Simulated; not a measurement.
Start of a relaxation of (Ti,Sn)O2 alloy cell SnTi3O8 (built as monoclinic baddeleyite), prepared with a machine-learned potential, which has already taken it out of that structure into one with six-coordinate metals, close to the α-PbO2 type:

```
CELL_PARAMETERS angstrom
     10.01561     0.00000    -0.89541
      0.00000     4.65166     0.00000
      0.47450     0.00000     5.61781
ATOMIC_POSITIONS crystal
  Sn 0.12151 0.50162 0.66163
  Ti 0.62891 0.50377 0.67791
  Ti 0.38015 0.49620 0.33039
  Ti 0.87044 0.50192 0.31873
  Sn 0.37849 0.00162 0.83837
  Ti 0.87109 0.00377 0.82209
  Ti 0.11985 0.99620 0.16961
  Ti 0.62956 0.00192 0.18127
  O  0.03271 0.21419 0.88939
  O  0.55197 0.23481 0.88435
  O  0.46445 0.76972 0.12526
  O  0.95849 0.76473 0.12253
  O  0.46729 0.71419 0.61061
  O  0.94803 0.73481 0.61565
  O  0.03555 0.26972 0.37474
  O  0.54151 0.26473 0.37747
  O  0.20503 0.78046 0.89709
  O  0.70920 0.76831 0.88170
  O  0.28797 0.24069 0.12060
  O  0.79023 0.22358 0.12318
  O  0.29497 0.28046 0.60291
  O  0.79080 0.26831 0.61830
  O  0.21203 0.74069 0.37940
  O  0.70977 0.72358 0.37682
```

Method: PBE (plane waves to 420 eV, PAW). Spin–orbit coupling is left out; the runs are not spin-polarised. Its k-point mesh 2×4×4, Fermi–Dirac width 0.01 eV.

Held fixed: nothing of the cell; free forces relaxed under 0.03 eV/Å.

Question: What does it relax into, and how much energy is released?

Answer: The energy falls by 0.028 eV, and the end has space group P2_1, which the start had and the run cannot lower.

```
CELL_PARAMETERS angstrom
      9.99430     0.00000    -0.86169
      0.00000     4.63575     0.00000
      0.49390     0.00000     5.63456
ATOMIC_POSITIONS crystal
  Sn 0.12121 0.50197 0.66406
  Ti 0.62788 0.50871 0.68212
  Ti 0.38066 0.49138 0.32590
  Ti 0.87072 0.49885 0.31617
  Sn 0.37879 0.00197 0.83594
  Ti 0.87212 0.00871 0.81788
  Ti 0.11934 0.99138 0.17410
  Ti 0.62928 0.99885 0.18383
  O  0.03162 0.21624 0.89071
  O  0.55162 0.23629 0.88571
  O  0.46517 0.76972 0.12381
  O  0.95981 0.76493 0.12199
  O  0.46838 0.71624 0.60929
  O  0.94838 0.73629 0.61429
  O  0.03483 0.26972 0.37619
  O  0.54019 0.26493 0.37801
  O  0.20590 0.77875 0.89791
  O  0.70950 0.76961 0.88357
  O  0.28806 0.23916 0.12043
  O  0.78865 0.22439 0.12161
  O  0.29410 0.27875 0.60209
  O  0.79050 0.26961 0.61643
  O  0.21194 0.73916 0.37957
  O  0.71135 0.72439 0.37839
```
